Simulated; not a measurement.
Most stable of the computed structures of the (111)A surface of zinc-blende GaSb (Ga plane on top) against the chemical potentials. Δμ(H) counts from half an H2 molecule at 0 K; Δμ(Ga) runs from -0.32 eV (Sb-rich) to 0 (Ga-rich), a span set by the bulk's formation energy. Candidates: 2x2 Ga vacancy; Ga trimer, 2x2; 2x2 Sb adatom at T1 (2 Ga–Sb bonds formed); H on every top atom [spin start, no net moment]; Sb trimer, 2x2; 2x2 with 2 H on 4 top atoms [spin start, no net moment]; 2x2 Ga adatom at H3; 2x2 with 3 H on 4 top atoms; 2x2 Sb adatom at T4 (1 Sb–Sb bonds broke); 2x2 cell from a buckled start [spin start, no net moment]; 2x2 Ga adatom at T1; 2x2 with 1 H on 4 top atoms; 2x2 Ga adatom at T4; 2x2 Sb adatom at H3 (3 Sb–Sb bonds broke). Reservoirs: Ga: alpha gallium, Sb: rhombohedral Sb. These are constructed structures in small cells; real faces may alloy, dewet or reconstruct in larger ones, and not all known structures of the face are among them. Slabs of about 15 Å with all that they carry, Fermi-Dirac smearing of 0.025 eV. Bottom of the slabs: H caps. Relaxed from the named starts with such symmetry as they have, on meshes of like density; energies extrapolated to zero smearing; no spin-orbit coupling, no U. Spin-polarised runs, if any, are marked in brackets, and their order is one that fits the cell; the others ran without spin.

Level of theory: PBE (plane waves to 420 eV, PAW).

```csv
Δμ(H) (eV),Δμ(Ga) = -0.32 eV,Δμ(Ga) = -0.24 eV,Δμ(Ga) = -0.16 eV,Δμ(Ga) = -0.08 eV,Δμ(Ga) = 0.00 eV
-2.0,"Sb trimer, 2x2","Sb trimer, 2x2",___,2x2 Ga vacancy,2x2 Ga vacancy
-1.5,"Sb trimer, 2x2","Sb trimer, 2x2",2x2 Ga vacancy,2x2 Ga vacancy,2x2 Ga vacancy
-1.0,"Sb trimer, 2x2","Sb trimer, 2x2",2x2 Ga vacancy,2x2 Ga vacancy,2x2 Ga vacancy
-0.5,"Sb trimer, 2x2","Sb trimer, 2x2",2x2 Ga vacancy,2x2 Ga vacancy,2x2 Ga vacancy
0.0,"Sb trimer, 2x2",2x2 with 3 H on 4 top atoms,2x2 with 3 H on 4 top atoms,2x2 with 3 H on 4 top atoms,___
```

Problem. Complete the blanks.

Solution. 
- -2.0, Δμ(Ga) = -0.16 eV: 2x2 Ga vacancy
- 0.0, Δμ(Ga) = 0.00 eV: 2x2 with 3 H on 4 top atoms
